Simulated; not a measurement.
The parent structure is HgTe in the zinc blende structure (space group F-43m, No. 216; a = 6.5099 Å). Axes: x, y, z lie along the cube axes.

Computed with PBEsol (PAW; 420 eV plane waves; scalar-relativistic without spin-orbit coupling), earlier PAW set.

For the base:

- Pressure: 0.0 GPa

Perturbation: the symmetric strain tensor [0.0035 -0.0022 0.0083; -0.0022 -0.0069 -0.0171; 0.0083 -0.0171 0.0081], atoms relaxed at fixed cell.

### Question
How does this affect the valley order?

### Answer
The valley order (the lowest conduction-band minima on the path, energy above the VBM, named in the base's zone) is Γ 0.03 eV; L along [1-1-1] 0.40 eV; L along [111] 0.50 eV; L along [11-1] 0.63 eV.

### Question
Predict the new pressure.

### Answer
The pressure (mean of the normal stresses, compression positive) goes from zero to -0.2 GPa.

### Question
Estimate the effect on the energy relative to the base.

### Answer
The energy grows by 3.6 meV/atom.

### Question
Predict the new largest internal atomic displacement.

### Answer
The largest internal atomic displacement is 0.027 Å.

Spin-orbit coupling, missing from the scalar runs, can matter with Hg and Te. Stability against distortions was not tested. The final runs are not spin-polarised. The 0.03 eV at Γ is the gap that the strain opens in this run; it is smaller than the smearing width of 0.05 eV.
